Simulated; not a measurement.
Structure of amorphous Ga₁₂N₁₂Te₃₆ (periodic cell): The frame is taken from the quench, at a set temperature of 300 K (mean kinetic temperature of the stretch 300 K), run with the CHGNet potential and a short-range wall. N atoms were pushed apart under 1.9 Å during the dynamics, to hinder bonds among them, which did not prevent every such bond. The volume is set by the preparation, not predicted. It is a model cell: composition and starting density were chosen by hand, and all elements were melted together. Levels lie close to the Fermi energy in this frame, and no moments were tried. The stretch lasted under a few ps.

```xyz
60
Lattice="11.8167 0.0000 0.0000 0.0000 11.8167 0.0000 0.0000 0.0000 11.8167" Properties=species:S:1:pos:R:3 pbc="T T T"
Ga    10.7966     1.7260     3.3510
Ga     4.0215     4.6903     4.4481
Ga     6.9128     7.5565     4.1761
Ga     1.2384     3.2304     1.5668
Ga     4.0451     8.8787     0.8922
Ga     3.4751    11.3325     7.0068
Ga     0.5597     7.7182     8.5933
Ga     7.6314     3.2240     4.9067
Ga     5.8742     9.5610     6.3756
Ga     6.4881     1.1321     6.8703
Ga     2.8574     7.6563     6.1440
Ga     4.9431    10.0218     3.4131
N      2.2979     7.0281     8.0738
N     10.7669     2.6657     5.1881
N      3.3800     5.7825     5.8384
N      8.1017     1.8812     6.2156
N      6.3050     9.4731     4.4475
N      9.9405     0.6449     9.5944
N      5.3778    11.4276     6.8116
N      9.7007     1.3930    10.4685
N      9.9415     0.4727     4.3610
N      3.8819     9.1846     6.8143
N      0.2045     1.5427     1.9474
N      3.6931    10.3511     2.1497
Te     5.0395     2.0205     4.7576
Te     8.7330    10.1249     6.8919
Te    11.1948     5.2556     8.1395
Te     1.5177     5.3016     2.9851
Te     3.3948     0.6129     1.4896
Te     9.2655     7.8755     2.1752
Te     3.4023     4.4123    10.7822
Te     0.4984    11.7113     0.7538
Te     1.2350     9.7644    10.3777
Te     8.8000     6.0479     5.5120
Te     4.9140     6.7228     2.7319
Te     6.4228     1.5874    10.8241
Te     6.9527     4.3647    11.5714
Te     9.5309     9.5208    11.6113
Te     0.4380     3.8357     5.9701
Te     9.9774     1.0570     6.2908
Te     5.7303     3.3881     8.6746
Te     7.7860     2.6385     2.5352
Te     9.7401     4.9431    11.5220
Te     4.4385     3.3183     2.0185
Te     5.8973     7.9090    11.1412
Te     3.7983     8.4036     8.8900
Te    11.6322     9.3454     6.4899
Te     1.6958     7.7905     0.5741
Te     7.0175     9.8084     9.1833
Te     1.0403     8.5048     4.2342
Te     3.4650     0.4261     9.5846
Te    10.4260     5.1967     2.5521
Te     6.4890     6.9075     6.8081
Te    10.0191     7.5292    10.0528
Te     0.6471     3.8299    10.7910
Te     7.0418    11.2975     1.1266
Te     2.1292     1.0058     5.0234
Te     1.3913     1.5136     7.7521
Te     8.8838    10.7181     3.4013
Te     3.1168     5.0874     7.9263
```

The numbers are results of PBE-D3(BJ), scalar-relativistic without spin-orbit coupling, PAW (unnamed code default set, large-core Te) (plane waves to 420 eV), not measurements. Sampling: one k-point at (1/4, 1/4, 1/4); Fermi-Dirac width 0.05 eV; no spin polarisation. One k-point is coarse where levels lie close to the Fermi energy, as here: forces can move by some tenths of an eV/Å on a denser mesh.

Task: What static pressure (without the ions' kinetic part) does the frame have on this sampling and cutoff?

Result: -0.24 GPa

Task: Which atoms bear the largest forces, and how large is the r.m.s. force component?

Result: N20 (7.35 eV/Å along [0.21, -0.64, -0.74]), N18 (7.29 eV/Å along [-0.20, 0.64, 0.74]), N21 (2.36 eV/Å along [-0.25, -0.95, -0.19]), Te38 (2.03 eV/Å along [-0.17, 0.87, 0.46]), Ga4 (1.88 eV/Å along [-0.30, -0.88, -0.38]), Te54 (1.82 eV/Å along [-0.02, -0.45, -0.89]), N23 (1.81 eV/Å along [-0.02, 0.89, 0.45]), Te42 (1.61 eV/Å along [0.50, 0.04, -0.86]). The r.m.s. component is 0.96 eV/Å. N18 and N20 are bonded to each other as an N₂ unit despite the push, and their large, nearly opposite forces pull them together: the bond is stretched in this frame. These two forces are not typical of the amorphous network.
